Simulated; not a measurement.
# Polytypes of HgSe

Each stacking of close-packed layers was relaxed in full (another structure type may lie lower); h and c name layers with hexagonal and cubic neighbours, and n counts the layers along c. The k-point meshes leave errors of the order of half a meV per atom in these differences.

Values marked by level come from PBE (plane waves to 420 eV, PAW); HSE06 (plane waves to 420 eV, PAW). Geometries and values that name no level are of the first. No spin–orbit coupling; with elements this heavy it can move edges by tenths of an eV. HSE06 ran on meshes of its own (6×6×6); its edges and gaps are taken over the mesh and over extra points off it, mostly where PBE has its edges.

```tsv
polytype (h, c layers)	hexagonality (%)	space group	a (Å)	c/(n a)	E − E(3C), PBE (meV/atom)	PBE gap (eV)	HSE06 gap (eV)
3C (c)	0	F-43m	4.427	0.8165	0.0	0.00	0.00
7H (hcccchc)	29	P3m1	4.426	0.8171	+1.7	–	–
15R (hcchc)	40	R3m	4.426	0.8174	+2.4	–	–
8H (hcchhhcc)	50	P3m1	4.426	0.8175	+2.9	–	–
8H (hcchchhc)	50	P3m1	4.426	0.8176	+3.0	–	–
7H (hcchhch)	57	P3m1	4.426	0.8177	+3.4	–	–
9R (hch)	67	R3m	4.426	0.8179	?	0.00	–
```

Q: Complete the blanks.

A: 
- 9R (hch), E − E(3C), PBE (meV/atom): +3.9
